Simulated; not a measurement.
Take Ag in the fcc (Cu type) structure (space group Fm-3m, No. 225; a = 4.054 Å; relaxed with 0.1 eV smearing) as the base. Axes: x, y, z lie along the cube axes.

Level of theory: PBEsol/PAW, without spin-orbit coupling, earlier PAW set.

For the base:

* **Shortest interatomic distance**: 2.867 Å

One thing is altered: uniaxial strain ε_xx = +0.99 %, all other strain components held at zero; the atoms relax in the strained cell.

What happens to the energy relative to the base, stress and shortest interatomic distance?

The energy goes up by 0.7 meV/atom; the stress (xx, yy, zz, yz, xz, xy; compression positive) is (-1.4, -1.0, -1.0, 0.0, 0.0, 0.0) GPa; the shortest interatomic distance is still 2.867 Å.

No phonon test of stability was made.
